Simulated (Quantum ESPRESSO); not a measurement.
Quantum ESPRESSO is run on MgB2H8 (P1, 22 atoms in the cell), and the run fails. The aim is a self-consistent single point with DFT, PBEsol, plane waves, PseudoDojo standard norm-conserving (PBESOL) pseudopotentials.

Cell that was meant: a = 5.6209 Å, b = 5.6209 Å, c = 5.9485 Å, α = 90.00°, β = 90.00°, γ = 90.00°.

Part of the input:

```fortran
    occupations = 'smearing'
    smearing = 'fd'
    degauss = 0.0036749
    conv_thr = 1.0d-9
/
&electrons
    mixing_beta = 0.3
/
ATOMIC_SPECIES
Mg    24.3050  Mg.upf
```

Log, with long lists cut:

```
     This program is part of the open-source Quantum ESPRESSO suite
     for quantum simulation of materials; please cite

 %%%%%%%%%%%%%%%%%%%%%%%%%%%%%%%%%%%%%%%%%%%%%%%%%%%%%%%%%%%%%%%%%%%%%%%%%%%%%%
     Error in routine  read_namelists (1):
      bad line in namelist &system: "    conv_thr = 1.0d-9" (error could be in the previous line)
 %%%%%%%%%%%%%%%%%%%%%%%%%%%%%%%%%%%%%%%%%%%%%%%%%%%%%%%%%%%%%%%%%%%%%%%%%%%%%%

     stopping ...
```

### Question
From the messages shown, name the fault and mend the input.

### Answer
The fault is a keyword in the wrong namelist. Each namelist knows its own keys alone. To fix it, move `conv_thr` from `&system` to `&electrons`. The program stopped before any SCF iteration.

The sound input it was made from differs as follows (other fixes are possible):
```diff
     degauss = 0.0036749
-    conv_thr = 1.0d-9
 /
 &electrons
+    conv_thr = 1.0d-9
     mixing_beta = 0.3
```

With that input, the run converged in 12 iterations: free energy E − TS -3801.2143 eV; top of the valence band (on the code's own zero) -1.54 eV; gap on the k-point mesh 5.99 eV; pressure 0.86 GPa; largest force (vector length) 2.387 eV/Å (DFT, PBEsol, plane waves, PseudoDojo standard norm-conserving (PBESOL) pseudopotentials).

On the sound input: the starting cell comes from a database of computed structures (which also holds hypothetical and non-ambient phases and stackings), without a prior relaxation at this level. Its atoms were displaced at random from the sites of space group no. 118. Forces in this geometry exceed 1 eV/Å. The shifted mesh does not hold Γ, so a gap read on it misses any band edge there.
